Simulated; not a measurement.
The reference is Li$_{2}$Se in the anti-fluorite structure (space group Fm-3m, No. 225; a = 6.006 Å). Axes: x, y, z lie along the cube axes.

The values are results of Kohn–Sham DFT with the PBE functional, run with PAW and 420 eV plane waves, no spin-orbit coupling, not measurements.

For the base:

```
Item                                 Value
---------------------  -------------------
Pressure                          0.00 GPa
Band gap                           2.98 eV
Valence-band top at Γ  0.00, 0.00, 0.00 eV
```

Modification: biaxial strain −3.00 %, plane normal [001], relaxed out of plane (Cartesian); in-plane vectors clamped, the third vector and the atoms free.

Q: Predict the new pressure, band gap, out-of-plane strain and valence-band top at Γ.

A: The pressure (mean of the normal stresses, compression positive) goes from zero to 1.63 GPa; the band gap decreases by 0.16 eV (2.98 eV → 2.82 eV); the out-of-plane strain comes out as +1.62 %; the valence-band top at Γ (three highest levels, from the VBM) goes from 0.00, 0.00, 0.00 eV to 0.00, 0.00, -0.17 eV.

Whether these cells are dynamically stable was not tested.
